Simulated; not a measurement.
Step 4 of a relaxation of a melt-quenched model of amorphous Hf21O40 on rock-salt TiN (001). It is a model cell: composition and starting density were chosen by hand.

```
Hf21Ti36N36O40
1.0
    9.00904     0.00000     0.00000
    0.00000     9.00904     0.00000
    0.00000     0.00000    18.59770
N Ti Hf O
36 36 21 40
Direct
  0.01280   0.98302   0.99988
  0.01089   0.31550   0.00422
  0.01301   0.65404   0.00791
  0.34384   0.98232   0.01465
  0.34186   0.31790   0.00359
  0.34796   0.64964   0.00743
  0.67113   0.98257   0.99870
  0.67644   0.31836   0.00795
  0.67386   0.64928   0.99661
  0.17714   0.14969   0.12103
  0.17809   0.48426   0.12152
  0.17874   0.81658   0.12245
  0.51109   0.14970   0.12413
  0.51196   0.48394   0.12102
  0.51180   0.81627   0.12193
  0.84527   0.15008   0.12119
  0.84574   0.48442   0.12179
  0.84403   0.81697   0.11930
  0.01180   0.98312   0.23463
  0.01137   0.31709   0.23442
  0.01097   0.65001   0.23641
  0.34590   0.98356   0.23895
  0.34579   0.31671   0.23465
  0.34522   0.64990   0.23634
  0.67962   0.98292   0.23532
  0.68009   0.31626   0.23694
  0.68073   0.64925   0.23339
  0.18073   0.15086   0.34779
  0.18102   0.48335   0.35193
  0.17881   0.81956   0.35849
  0.50590   0.15073   0.36821
  0.51288   0.47963   0.34799
  0.51456   0.81671   0.35411
  0.84579   0.14905   0.35059
  0.84723   0.48095   0.35556
  0.84684   0.81640   0.34684
  0.18203   0.14256   0.01394
  0.17697   0.49839   0.00956
  0.18599   0.81296   0.00820
  0.50830   0.14873   0.01229
  0.51605   0.47901   0.01387
  0.50157   0.81927   0.01340
  0.82954   0.15510   0.01024
  0.84797   0.48980   0.01036
  0.84718   0.81286   0.00827
  0.01036   0.98021   0.11788
  0.00942   0.31856   0.11723
  0.01286   0.65213   0.12316
  0.34401   0.98210   0.12691
  0.34443   0.31730   0.11919
  0.34295   0.65045   0.12312
  0.67777   0.98594   0.11831
  0.67970   0.31603   0.12387
  0.68123   0.65040   0.11812
  0.17623   0.15047   0.23298
  0.17873   0.48379   0.23855
  0.17701   0.81699   0.23919
  0.51494   0.14938   0.23691
  0.51422   0.48382   0.23321
  0.51500   0.81434   0.23909
  0.84591   0.14881   0.23514
  0.84532   0.48295   0.23700
  0.84472   0.81709   0.23339
  0.01002   0.98903   0.34805
  0.01505   0.30733   0.34733
  0.00799   0.65551   0.34813
  0.33857   0.99073   0.34523
  0.34929   0.31594   0.34187
  0.35502   0.64293   0.34654
  0.69078   0.97837   0.34856
  0.67743   0.31631   0.34845
  0.68078   0.64282   0.34606
  0.86241   0.12243   0.51385
  0.01685   0.86244   0.68183
  0.07656   0.59397   0.80701
  0.98111   0.32352   0.89285
  0.53581   0.79152   0.46894
  0.64594   0.68109   0.66353
  0.68272   0.64143   0.87787
  0.33996   0.82560   0.80160
  0.33160   0.35891   0.61254
  0.58133   0.37343   0.75651
  0.37211   0.92458   0.62297
  0.95775   0.42978   0.65588
  0.76245   0.09110   0.68094
  0.16040   0.82650   0.47753
  0.65491   0.01736   0.87607
  0.01772   0.95691   0.88381
  0.16086   0.18221   0.75177
  0.19403   0.46751   0.46747
  0.51995   0.15526   0.48791
  0.83754   0.48084   0.49024
  0.35657   0.32205   0.88899
  0.23664   0.96991   0.72076
  0.21545   0.84601   0.89560
  0.17332   0.83547   0.59486
  0.13992   0.27882   0.65812
  0.84986   0.13770   0.88895
  0.78429   0.85239   0.68857
  0.80275   0.57678   0.59836
  0.54246   0.44668   0.86611
  0.87625   0.52352   0.88149
  0.63387   0.11899   0.77289
  0.39329   0.14402   0.61569
  0.96243   0.06705   0.74338
  0.67585   0.58629   0.76468
  0.28987   0.62338   0.78449
  0.81814   0.83563   0.88565
  0.68042   0.98228   0.46371
  0.47804   0.82539   0.70973
  0.69718   0.29865   0.46718
  0.33576   0.66160   0.46436
  0.15430   0.16084   0.86818
  0.16503   0.49103   0.57766
  0.17191   0.46557   0.89334
  0.88962   0.31709   0.56978
  0.93552   0.02387   0.60588
  0.01893   0.63025   0.69815
  0.37252   0.33224   0.50385
  0.36837   0.96417   0.49734
  0.52858   0.77634   0.58024
  0.02704   0.37480   0.77501
  0.47784   0.13566   0.89953
  0.36309   0.28929   0.77222
  0.01285   0.32552   0.45725
  0.52860   0.81992   0.86381
  0.66501   0.11590   0.58183
  0.01421   0.98861   0.46338
  0.77363   0.32098   0.70138
  0.49836   0.47034   0.66415
  0.02134   0.63847   0.46828
  0.04326   0.81423   0.79381
  0.68378   0.63210   0.46035
```

Computed with PBE, scalar-relativistic without spin-orbit coupling (plane waves to 420 eV, PAW). Sampling: a 2×2×1 Γ-centred mesh; Fermi-Dirac width 0.1 eV; no spin polarisation.

Question: List the forces that the calculation returns.

Answer: 
```json
[
 {"atom": "N1", "Fx": "-0.05", "Fy": "0.01", "Fz": "-0.06"},
 {"atom": "N2", "Fx": "-0.01", "Fy": "-0.05", "Fz": "0.10"},
 {"atom": "N3", "Fx": "-0.01", "Fy": "-0.06", "Fz": "-0.11"},
 {"atom": "N4", "Fx": "0.07", "Fy": "0.06", "Fz": "-0.03"},
 {"atom": "N5", "Fx": "-0.06", "Fy": "0.06", "Fz": "0.20"},
 {"atom": "N6", "Fx": "-0.06", "Fy": "-0.02", "Fz": "0.00"},
 {"atom": "N7", "Fx": "0.02", "Fy": "0.01", "Fz": "0.07"},
 {"atom": "N8", "Fx": "0.05", "Fy": "-0.07", "Fz": "-0.04"},
 {"atom": "N9", "Fx": "-0.02", "Fy": "0.07", "Fz": "-0.06"},
 {"atom": "N10", "Fx": "-0.03", "Fy": "0.00", "Fz": "-0.12"},
 {"atom": "N11", "Fx": "-0.02", "Fy": "-0.03", "Fz": "-0.08"},
 {"atom": "N12", "Fx": "-0.02", "Fy": "0.02", "Fz": "0.04"},
 {"atom": "N13", "Fx": "-0.01", "Fy": "0.01", "Fz": "-0.03"},
 {"atom": "N14", "Fx": "0.03", "Fy": "-0.01", "Fz": "-0.11"},
 {"atom": "N15", "Fx": "0.00", "Fy": "0.05", "Fz": "-0.05"},
 {"atom": "N16", "Fx": "-0.01", "Fy": "0.00", "Fz": "-0.12"},
 {"atom": "N17", "Fx": "0.05", "Fy": "-0.03", "Fz": "-0.01"},
 {"atom": "N18", "Fx": "0.04", "Fy": "0.03", "Fz": "-0.06"},
 {"atom": "N19", "Fx": "-0.01", "Fy": "-0.02", "Fz": "0.00"},
 {"atom": "N20", "Fx": "0.01", "Fy": "0.01", "Fz": "-0.01"},
 {"atom": "N21", "Fx": "0.05", "Fy": "0.01", "Fz": "0.06"},
 {"atom": "N22", "Fx": "-0.02", "Fy": "-0.02", "Fz": "0.02"},
 {"atom": "N23", "Fx": "0.00", "Fy": "0.01", "Fz": "0.04"},
 {"atom": "N24", "Fx": "0.01", "Fy": "0.04", "Fz": "0.03"},
 {"atom": "N25", "Fx": "-0.03", "Fy": "0.00", "Fz": "0.03"},
 {"atom": "N26", "Fx": "0.00", "Fy": "-0.02", "Fz": "0.04"},
 {"atom": "N27", "Fx": "-0.02", "Fy": "-0.01", "Fz": "-0.02"},
 {"atom": "N28", "Fx": "-0.03", "Fy": "0.04", "Fz": "0.03"},
 {"atom": "N29", "Fx": "-0.02", "Fy": "0.00", "Fz": "-0.13"},
 {"atom": "N30", "Fx": "0.03", "Fy": "0.02", "Fz": "-0.05"},
 {"atom": "N31", "Fx": "-0.01", "Fy": "-0.03", "Fz": "-0.16"},
 {"atom": "N32", "Fx": "0.05", "Fy": "0.00", "Fz": "-0.05"},
 {"atom": "N33", "Fx": "-0.03", "Fy": "0.03", "Fz": "-0.04"},
 {"atom": "N34", "Fx": "0.01", "Fy": "-0.04", "Fz": "-0.04"},
 {"atom": "N35", "Fx": "0.02", "Fy": "0.01", "Fz": "-0.14"},
 {"atom": "N36", "Fx": "-0.01", "Fy": "-0.04", "Fz": "0.04"},
 {"atom": "Ti37", "Fx": "0.06", "Fy": "-0.01", "Fz": "0.14"},
 {"atom": "Ti38", "Fx": "0.12", "Fy": "-0.12", "Fz": "0.08"},
 {"atom": "Ti39", "Fx": "0.06", "Fy": "0.11", "Fz": "0.11"},
 {"atom": "Ti40", "Fx": "-0.04", "Fy": "0.00", "Fz": "0.07"},
 {"atom": "Ti41", "Fx": "-0.15", "Fy": "0.17", "Fz": "0.05"},
 {"atom": "Ti42", "Fx": "0.09", "Fy": "-0.01", "Fz": "-0.02"},
 {"atom": "Ti43", "Fx": "0.17", "Fy": "-0.11", "Fz": "0.05"},
 {"atom": "Ti44", "Fx": "-0.24", "Fy": "0.04", "Fz": "-0.01"},
 {"atom": "Ti45", "Fx": "-0.12", "Fy": "0.02", "Fz": "-0.06"},
 {"atom": "Ti46", "Fx": "0.04", "Fy": "0.03", "Fz": "0.11"},
 {"atom": "Ti47", "Fx": "-0.01", "Fy": "0.00", "Fz": "0.09"},
 {"atom": "Ti48", "Fx": "0.04", "Fy": "-0.03", "Fz": "0.09"},
 {"atom": "Ti49", "Fx": "0.04", "Fy": "-0.03", "Fz": "0.07"},
 {"atom": "Ti50", "Fx": "0.01", "Fy": "-0.02", "Fz": "0.01"},
 {"atom": "Ti51", "Fx": "0.01", "Fy": "0.01", "Fz": "0.00"},
 {"atom": "Ti52", "Fx": "-0.05", "Fy": "0.01", "Fz": "0.03"},
 {"atom": "Ti53", "Fx": "-0.02", "Fy": "0.01", "Fz": "0.09"},
 {"atom": "Ti54", "Fx": "-0.01", "Fy": "-0.04", "Fz": "-0.01"},
 {"atom": "Ti55", "Fx": "-0.04", "Fy": "0.03", "Fz": "-0.05"},
 {"atom": "Ti56", "Fx": "0.02", "Fy": "-0.06", "Fz": "-0.03"},
 {"atom": "Ti57", "Fx": "-0.03", "Fy": "0.00", "Fz": "-0.11"},
 {"atom": "Ti58", "Fx": "0.02", "Fy": "0.01", "Fz": "-0.06"},
 {"atom": "Ti59", "Fx": "-0.01", "Fy": "-0.01", "Fz": "-0.04"},
 {"atom": "Ti60", "Fx": "0.03", "Fy": "-0.01", "Fz": "0.04"},
 {"atom": "Ti61", "Fx": "0.01", "Fy": "-0.01", "Fz": "-0.04"},
 {"atom": "Ti62", "Fx": "0.00", "Fy": "0.01", "Fz": "0.07"},
 {"atom": "Ti63", "Fx": "-0.01", "Fy": "0.06", "Fz": "0.02"},
 {"atom": "Ti64", "Fx": "-0.01", "Fy": "0.02", "Fz": "-0.01"},
 {"atom": "Ti65", "Fx": "-0.12", "Fy": "0.06", "Fz": "0.03"},
 {"atom": "Ti66", "Fx": "-0.11", "Fy": "-0.08", "Fz": "-0.10"},
 {"atom": "Ti67", "Fx": "0.14", "Fy": "-0.09", "Fz": "0.01"},
 {"atom": "Ti68", "Fx": "-0.01", "Fy": "-0.11", "Fz": "0.07"},
 {"atom": "Ti69", "Fx": "-0.03", "Fy": "0.04", "Fz": "-0.03"},
 {"atom": "Ti70", "Fx": "-0.07", "Fy": "0.05", "Fz": "-0.01"},
 {"atom": "Ti71", "Fx": "0.10", "Fy": "0.00", "Fz": "0.09"},
 {"atom": "Ti72", "Fx": "0.04", "Fy": "0.07", "Fz": "0.10"},
 {"atom": "Hf73", "Fx": "0.13", "Fy": "-0.05", "Fz": "-0.18"},
 {"atom": "Hf74", "Fx": "-0.06", "Fy": "0.24", "Fz": "-0.18"},
 {"atom": "Hf75", "Fx": "0.00", "Fy": "-0.07", "Fz": "-0.20"},
 {"atom": "Hf76", "Fx": "0.10", "Fy": "0.00", "Fz": "0.04"},
 {"atom": "Hf77", "Fx": "-0.02", "Fy": "0.06", "Fz": "-0.01"},
 {"atom": "Hf78", "Fx": "0.02", "Fy": "0.12", "Fz": "-0.11"},
 {"atom": "Hf79", "Fx": "-0.15", "Fy": "0.07", "Fz": "0.15"},
 {"atom": "Hf80", "Fx": "0.06", "Fy": "0.21", "Fz": "-0.13"},
 {"atom": "Hf81", "Fx": "-0.07", "Fy": "0.10", "Fz": "0.09"},
 {"atom": "Hf82", "Fx": "-0.03", "Fy": "-0.09", "Fz": "-0.06"},
 {"atom": "Hf83", "Fx": "-0.05", "Fy": "-0.07", "Fz": "-0.03"},
 {"atom": "Hf84", "Fx": "0.11", "Fy": "0.00", "Fz": "-0.12"},
 {"atom": "Hf85", "Fx": "0.14", "Fy": "-0.04", "Fz": "-0.13"},
 {"atom": "Hf86", "Fx": "-0.04", "Fy": "0.11", "Fz": "0.11"},
 {"atom": "Hf87", "Fx": "0.02", "Fy": "-0.07", "Fz": "0.02"},
 {"atom": "Hf88", "Fx": "-0.09", "Fy": "-0.01", "Fz": "0.01"},
 {"atom": "Hf89", "Fx": "-0.06", "Fy": "-0.06", "Fz": "0.15"},
 {"atom": "Hf90", "Fx": "-0.09", "Fy": "0.08", "Fz": "0.12"},
 {"atom": "Hf91", "Fx": "0.14", "Fy": "-0.04", "Fz": "0.27"},
 {"atom": "Hf92", "Fx": "-0.07", "Fy": "0.06", "Fz": "0.02"},
 {"atom": "Hf93", "Fx": "-0.01", "Fy": "-0.07", "Fz": "-0.07"},
 {"atom": "O94", "Fx": "0.08", "Fy": "0.01", "Fz": "0.04"},
 {"atom": "O95", "Fx": "0.00", "Fy": "-0.09", "Fz": "0.11"},
 {"atom": "O96", "Fx": "0.06", "Fy": "0.00", "Fz": "0.02"},
 {"atom": "O97", "Fx": "0.01", "Fy": "-0.08", "Fz": "-0.05"},
 {"atom": "O98", "Fx": "-0.01", "Fy": "0.06", "Fz": "-0.04"},
 {"atom": "O99", "Fx": "-0.07", "Fy": "-0.06", "Fz": "0.03"},
 {"atom": "O100", "Fx": "-0.01", "Fy": "-0.03", "Fz": "0.04"},
 {"atom": "O101", "Fx": "0.05", "Fy": "0.03", "Fz": "0.01"},
 {"atom": "O102", "Fx": "0.14", "Fy": "-0.09", "Fz": "-0.01"},
 {"atom": "O103", "Fx": "-0.03", "Fy": "0.04", "Fz": "0.06"},
 {"atom": "O104", "Fx": "-0.04", "Fy": "-0.07", "Fz": "0.00"},
 {"atom": "O105", "Fx": "-0.04", "Fy": "-0.01", "Fz": "-0.02"},
 {"atom": "O106", "Fx": "0.00", "Fy": "-0.05", "Fz": "0.01"},
 {"atom": "O107", "Fx": "-0.03", "Fy": "-0.17", "Fz": "-0.02"},
 {"atom": "O108", "Fx": "0.08", "Fy": "-0.05", "Fz": "-0.07"},
 {"atom": "O109", "Fx": "-0.06", "Fy": "-0.08", "Fz": "-0.05"},
 {"atom": "O110", "Fx": "-0.04", "Fy": "0.00", "Fz": "0.08"},
 {"atom": "O111", "Fx": "-0.03", "Fy": "-0.02", "Fz": "-0.10"},
 {"atom": "O112", "Fx": "0.00", "Fy": "-0.08", "Fz": "0.01"},
 {"atom": "O113", "Fx": "-0.01", "Fy": "0.01", "Fz": "-0.05"},
 {"atom": "O114", "Fx": "0.10", "Fy": "-0.01", "Fz": "-0.01"},
 {"atom": "O115", "Fx": "-0.13", "Fy": "0.07", "Fz": "-0.14"},
 {"atom": "O116", "Fx": "0.07", "Fy": "0.13", "Fz": "0.14"},
 {"atom": "O117", "Fx": "0.02", "Fy": "-0.02", "Fz": "0.19"},
 {"atom": "O118", "Fx": "-0.02", "Fy": "-0.10", "Fz": "0.13"},
 {"atom": "O119", "Fx": "-0.15", "Fy": "0.11", "Fz": "-0.08"},
 {"atom": "O120", "Fx": "-0.06", "Fy": "-0.04", "Fz": "-0.05"},
 {"atom": "O121", "Fx": "-0.03", "Fy": "0.03", "Fz": "0.06"},
 {"atom": "O122", "Fx": "0.08", "Fy": "0.12", "Fz": "0.07"},
 {"atom": "O123", "Fx": "-0.02", "Fy": "0.00", "Fz": "-0.06"},
 {"atom": "O124", "Fx": "0.07", "Fy": "-0.01", "Fz": "-0.03"},
 {"atom": "O125", "Fx": "0.14", "Fy": "0.01", "Fz": "-0.07"},
 {"atom": "O126", "Fx": "-0.01", "Fy": "-0.02", "Fz": "-0.09"},
 {"atom": "O127", "Fx": "-0.07", "Fy": "-0.02", "Fz": "0.09"},
 {"atom": "O128", "Fx": "0.06", "Fy": "-0.06", "Fz": "-0.05"},
 {"atom": "O129", "Fx": "-0.10", "Fy": "0.00", "Fz": "0.09"},
 {"atom": "O130", "Fx": "0.03", "Fy": "-0.01", "Fz": "0.05"},
 {"atom": "O131", "Fx": "0.10", "Fy": "-0.02", "Fz": "-0.06"},
 {"atom": "O132", "Fx": "0.03", "Fy": "0.05", "Fz": "0.03"},
 {"atom": "O133", "Fx": "0.01", "Fy": "-0.02", "Fz": "0.02"}
]
```
(forces in eV/Å)
